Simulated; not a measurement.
The structure below was relaxed with PBE, no SOC, earlier PAW set.

```xyz
8
Lattice="-3.0947 3.0947 6.1415 3.0947 -3.0947 6.1415 3.0947 3.0947 -6.1415" Properties=species:S:1:pos:R:3 pbc="T T T"
S      0.0000     3.0947     3.0708
S      3.0947     0.0000     3.0708
S      0.0000     0.0000     0.0000
Te     0.0000     0.0000     6.1415
Pb     0.0000     3.0947     0.0000
Pb     3.0947     0.0000     0.0000
Pb     0.0000     0.0000     9.3747
Pb     0.0000     0.0000     2.9083
```

Task: Find the space group and the Wyckoff positions.

Result: Space group I4/mmm (No. 139); a = b = 6.1893 Å, c = 12.2830 Å, α = β = γ = 90.00°

```csv
atom,site,symmetry,x,y,z
S,4d,-4m2,0.0000,0.5000,0.2500
S,2a,4/mmm,0.0000,0.0000,0.0000
Te,2b,4/mmm,0.0000,0.0000,0.5000
Pb,4c,mmm.,0.0000,0.5000,0.0000
Pb,4e,4mm,0.0000,0.0000,0.2368
```

Task: Describe the coordination.

Result: The crystal has 16 atoms in its conventional cell. Conventional cell: a = b = 6.189 Å, c = 12.283 Å, α = β = γ = 90.00°. S1 has 6 Pb at 3.071–3.099 Å (octahedral). S2 is surrounded by 2 Pb at 2.908 Å and 4 Pb at 3.095 Å (distorted octahedral). Te is surrounded by 6 Pb, 4 of them at 3.095 Å and 2 farther away along c (distorted octahedral). Pb1 has 4 S at 3.071–3.095 Å and 2 Te at 3.095 Å (octahedral). Pb2 is coordinated by 1 S at 2.908 Å, 4 S at 3.099 Å and 1 Te farther away, opposite the nearest S (distorted octahedral). (Neighbours: the six nearest atoms, as in rock salt.)

Each cell is one ordered arrangement of few atoms, which overstates ordering effects compared with a random alloy. Spin-orbit coupling, missing from the scalar runs, can matter with Pb and Te. No phonon test of stability was made. The cell was made from PbTe by this change: x(S) = 0.75, 8 atoms, I4/mmm.
